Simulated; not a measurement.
# Band gap of HfSiO4 (I4₁/amd, No. 141, 12 atoms in the cell; start COD 9000852) at several levels of theory

No measured value is used here.

```csv
level (code),value (eV),cell (Å³/atom)
LDA,5.26,10.73
PBE+SOC,5.44 (indirect),10.73
PBEsol,5.35,10.73
r²SCAN+SOC,6.01 (indirect),10.73
r²SCAN+rVV10,6.02,10.71
B3LYP (VWN-RPA form),7.53,10.73
HSE06,7.27,10.73
PBE0,(withheld),10.73
r²SCAN0,(withheld),10.73
Hartree–Fock,(withheld),10.73
```

Question: Fill in the missing entries.

Answer: 
- PBE0, value (eV): 8.04
- r²SCAN0, value (eV): 8.44
- Hartree–Fock, value (eV): 16.58

Computed values are for a static lattice. Levels without +SOC have no spin–orbit coupling; where heavier elements are present it shifts gaps, mostly down, and can invert bands.  Values are at the measured cell; r²SCAN+rVV10 at the level's own equilibrium cell. Cutoffs and k meshes differ between the levels. The program's density-functional and Hartree–Fock values are scalar-relativistic unless marked +SOC, with PAW data made under PBE.
